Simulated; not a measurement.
CoSn (P6/mmm, No. 191) was calculated with r²SCAN (PAW).

Numerical settings: plane-wave cutoff 600 eV, 12×12×16 k mesh (along the axes of the cell as run), Fermi–Dirac smearing of 0.046 eV (set automatically), no spin polarisation, scalar-relativistic PAW data made under PBE.

Computed at the level's own relaxed cell.

Elastic tensor (GPa, Voigt notation, ions relaxed):

```
  252.6   106.9    69.4     0.0     0.0     0.0
  106.9   252.6    69.4     0.0     0.0     0.0
   69.4    69.4   291.2     0.0     0.0     0.0
    0.0     0.0     0.0    79.0     0.0     0.0
    0.0     0.0     0.0     0.0    79.0     0.0
    0.0     0.0     0.0     0.0     0.0    72.8
```

Q: Work out the Voigt, Reuss and Hill averages of the bulk and shear moduli, Young's modulus and Poisson's ratio from the printed constants.

A: K_V = [C11 + C22 + C33 + 2(C12 + C13 + C23)]/9 = [796.4 + 2 × 245.7]/9 = 143.1 GPa. G_V = [796.4 − 245.7 + 3 × 230.8]/15 = 82.9 GPa. From the compliances S = C⁻¹, K_R = 143.1 and G_R = 80.9 GPa. Hill means: K = 143.1, G = 81.9 GPa. E = 9KG/(3K + G) = 206 GPa, ν = (3K − 2G)/(6K + 2G) = 0.26, K/G = 1.75.

The computed numbers hold no vibrational or temperature effects.
